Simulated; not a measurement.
# CO on the (111) surface of silicon (2x1 π-bonded chains, buckling started the other way; a constructed slab, bottom: 2 H on 2 bottom sites), one in a cell of 52 Å², started at the site 'bridge Si-Si (span 5.9 Å)'

Computed with r2SCAN, at the PBE geometry (plane waves to 500 eV, PAW).

Set-up: 38 atoms, 12.2 Å thick at the start with caps and adatoms under the adsorbate (thin: gaps and levels are the slab's own); mesh 3x3x1; 0.01 eV smearing; dipole correction on; single point; no symmetry held, on the structure that PBE left; no spin, no spin-orbit, no U, no dispersion correction. At the end no host atom lies within bonding distance. In PBE it is, or lies within 0.03 eV of, the lowest of the starts that converged; the order may differ at this level.

The adsorption energy against CO(g) at the same level comes out as -0.078 eV. The change of the step from the bottom to the top vacuum level, against the clean slab is 0.064 eV and the height of the binding atom over the mean of the host atoms within 0.3 Å of the top one is 2.202 Å. The nearest host atoms of the binding atom is Si at 3.35 Å, Si at 3.36 Å, Si at 3.87 Å and the caution comes out as the clean host was not checked against rearrangement in a larger or rattled cell. The note comes out as in the relaxation the adsorbate left its starting site by 1.5 Å and the cost comes out as about 6 core-minutes (a rough figure).

A negative adsorption energy means that the adsorbate is more stable on the surface than in its reference.
